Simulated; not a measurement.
Input:

```
CdTe
1.0
   -0.02753     3.23977     3.23977
    3.23977    -0.02753     3.23977
    3.23977     3.23977    -0.02753
Cd Te
1 1
Direct
  0.99915   0.99915   0.99915
  0.25085   0.25085   0.25085
```

Level of theory: PBE with spin-orbit coupling, rigid bands (plane waves, PAW). Condition of this run: biaxial stress in (111) of -0.5 GPa (compression positive) (the target of the relaxation). How the cell was made: cell and atoms relaxed with PBEsol, then loaded as said.

Problem. What conductivity effective mass do dilute electrons have at 300 K?

Solution. 0.063 mₑ.

Problem. Predict the dilute holes' conductivity mass at 300 K from the Cartesian xx component of the conductivity (n e² τ/σ_xx). Is it the same in every direction?

Solution. 0.50 mₑ, and the same from yy and zz. The tensor isn't isotropic, though: its off-diagonal components are positive, so holes are lighter along [111] than across it.

Problem. And the band gap?

Solution. 0.45 eV at this level; semilocal functionals usually fall short of the measured gap.

Rigid bands, one relaxation time for all states, no polarons. Geometry: cell and atoms relaxed with PBEsol.
